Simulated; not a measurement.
Defect calculation: Hf_Zr in rock-salt ZrN

Calculation: PBE, PAW (plane waves to 420 eV). Cell and caveats: 64-site cell; 4×4×4 shifted k-points; start: the Zr site; no spin–orbit coupling; not converged in cell size; the relaxation kept the symmetry of the starting site.

Neighbours after relaxation, in Å: of the Hf atom: N 2.27, N 2.27, N 2.27, N 2.27, N 2.27, N 2.27.

Formation energies E_f are those of the neutral cell. Chemical conditions: N-rich (Δμ(Zr) = -3.46 eV, Δμ(Hf) = -3.51 eV, bounded by Hf3N4 (I-43d); only phases computed here count, gases as isolated molecules at 0 K). Reference phases: Hf: hcp Hf, Zr: hcp Zr.

```
charge         moment (μB)  point group  largest move off a lattice site (Å)  E_f, N-rich (eV)
------  ------------------  -----------  -----------------------------------  ----------------
0       not spin-polarised           Oh                                 0.03              0.16
```

Point groups are those of the whole cell at tolerances of 0.03 and 0.1 Å ("near" where only the looser one holds); none is given for unsettled states.

All states together cost about 3 core-minutes (a rough figure).
